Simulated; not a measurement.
The structure below was relaxed with PBEsol, spin-orbit coupling left out.

```xyz
4
Lattice="-1.5125 1.5125 7.2791 1.5125 -1.5125 7.2791 1.5125 1.5125 -7.2791" Properties=species:S:1:pos:R:3 pbc="T T T"
Nb     0.0000     0.0000    11.0699
Nb     0.0000     1.5125     0.1512
Ru     0.0000     0.0000     2.2655
Ru     0.0000     1.5125     5.9050
```

Find the space group and the Wyckoff positions.

Space group I4₁md (No. 109); a = b = 3.0251 Å, c = 14.5582 Å, α = β = γ = 90.00°

```tsv
atom	site	symmetry	x	y	z
Nb	4a	2mm.	0.0000	0.0000	0.5104
Ru	4a	2mm.	0.0000	0.0000	0.9056
```

The origin along z is free in this polar space group, so both z values may be shifted by the same amount; only their difference is fixed. Whether these cells are dynamically stable was not tested. All final runs are without spin polarisation. The cell was made from NbP by this change: P → Ru; the result is a hypothetical phase, not in the database extracts checked. NbRu changed shape or symmetry markedly on relaxing and may have left the parent's structure type.
